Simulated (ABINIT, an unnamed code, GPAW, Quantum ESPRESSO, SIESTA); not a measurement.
## Code comparison for MoSeS (Amm2, 6 atoms in the cell)

Self-consistent single point. The cell alternates single layers of MoS₂ and MoSe₂, not mixed S–Mo–Se layers. Their Mo planes lie 9.70 Å apart, much farther than in the bulk crystals, so the pressure is averaged over a cell with wide empty gaps and isn't that of a compact bulk crystal.

```xyz
6
Lattice="19.3987 0.0000 0.0000 0.0000 1.6245 2.8140 0.0000 -1.6245 2.8140" Properties=species:S:1:pos:R:3 pbc="T T T"
Mo     0.0000     0.0000     3.1288
Mo     9.6994     0.0000     1.8738
Se    11.3787     0.0000     3.7496
Se     8.0200     0.0000     3.7496
S      1.5306     0.0000     1.2528
S     17.8682     0.0000     1.2528
```

Shared settings, as the unnamed code writes them: kpoints.mp_grid.grid = 1 2 2; scf.occupations.method = fixed. Potentials and cutoffs stand in the table.

| code | model | pressure (GPa) | largest force (eV/Å) | gap on the mesh (eV) | cutoff |
|---|---|---|---|---|---|
| unnamed code | PBEsol, PAW files made with PBE | -0.95 | 0.353 | 1.373 | default |
| Quantum ESPRESSO | PBEsol, PSlibrary PAW (PBE) pseudopotentials | -0.82 | 0.373 | 1.359 | 55 Ry |
| ABINIT | PBEsol, norm-conserving pseudopotentials (PseudoDojo nc-sr-04 PBEsol standard) | -0.87 | 0.361 | 1.395 | 43 Ha |
| SIESTA | GGA PBEsol, numerical atomic orbitals DZP, PseudoDojo PBEsol standard norm-conserving potentials (rewritten from UPF to PSML) | 1.01 | 1.182 | 1.290 | grid 350 Ry |
| GPAW | PBEsol, GPAW PAW datasets PBEsol (made by gpaw-setup) | -0.97 | 0.344 | 1.341 | 550 eV |

Size of the force on each atom (eV/Å): Sizes of forces hide their directions.

| code | Mo1 | Mo2 | Se3 | Se4 | S5 | S6 |
|---|---|---|---|---|---|---|
| unnamed code | 0.000 | 0.004 | 0.192 | 0.192 | 0.353 | 0.353 |
| Quantum ESPRESSO | 0.000 | 0.004 | 0.247 | 0.247 | 0.373 | 0.373 |
| ABINIT | 0.000 | 0.004 | 0.207 | 0.207 | 0.361 | 0.361 |
| SIESTA | 0.003 | 0.007 | 1.182 | 1.182 | 0.676 | 0.676 |
| GPAW | 0.000 | 0.004 | 0.179 | 0.179 | 0.344 | 0.344 |

Gaps are read on the mesh. Another mesh or the band path gives a smaller gap, so these values are not converged in the mesh.

The spread over the programs that give each value: pressure within 1.98 GPa; largest force within 0.838 eV/Å; gap on the mesh within 0.105 eV.

SIESTA uses small atom-centred bases, whose incompleteness enters pressures, forces and empty levels differently from a plane-wave cutoff. The unnamed code's pressure is given at a fixed set of plane waves, as the other plane-wave codes print theirs. In the pressure, SIESTA (by 1.92) lies more than 1 GPa from the median of the plane-wave programs. In the force vectors, SIESTA (by 0.983) lies more than 0.08 eV/Å from the median of the plane-wave programs.

On the base mesh (1 7 7) the same programs gave: the unnamed code pressure -2.05 GPa, gap on the mesh 1.101 eV; Quantum ESPRESSO pressure -1.96 GPa, gap on the mesh 1.080 eV; ABINIT pressure -1.98 GPa, gap on the mesh 1.131 eV; GPAW pressure -2.10 GPa, gap on the mesh 1.087 eV; SIESTA pressure -0.38 GPa, gap on the mesh 1.173 eV.

The values differ from the base mesh's, so the mesh still matters here: the table compares the programs at equal settings.

The starting cell comes from a database of computed structures (which also holds hypothetical and non-ambient phases and stackings), without a prior relaxation at this level.

Left out of this page: CP2K (on another mesh); Elk (not drawn, or without a comparable value).

Keys are those of the unnamed code.
